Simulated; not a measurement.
Start of a relaxation of blue-P on blue-P (facing atoms over hollows or bridges; blue-P a predicted or substrate-bound sheet, here free):

```
CELL_PARAMETERS angstrom
      3.25388     0.00000     0.00000
     -1.62694     2.81794     0.00000
      0.00000     0.00000    23.83000
ATOMIC_POSITIONS crystal
  P  0.33333 0.66667 0.37768
  P  0.66667 0.33333 0.42971
  P  0.00000 0.00000 0.57029
  P  0.66667 0.33333 0.62232
```

Calculation: PBE (plane waves to 420 eV, PAW). Scalar-relativistic, without spin–orbit coupling. Its k-point mesh 12×12×1, Fermi–Dirac width 0.01 eV. A dipole correction is on.

Without a dispersion term the force test is met over a range of spacings. Held fixed: the whole cell; free forces relaxed under 0.012 eV/Å.

### Question
What does it relax into, and how much energy is released?

### Answer
The energy falls by 0.040 eV, and the end has space group P3m1, which the start had and the run cannot lower; the largest move of an atom within the cell is 0.728 Å (P4).

```
CELL_PARAMETERS angstrom
      3.25388     0.00000     0.00000
     -1.62694     2.81794     0.00000
      0.00000     0.00000    23.83000
ATOMIC_POSITIONS crystal
  P  0.33333 0.66667 0.34712
  P  0.66667 0.33333 0.39947
  P  0.00000 0.00000 0.60053
  P  0.66667 0.33333 0.65288
```
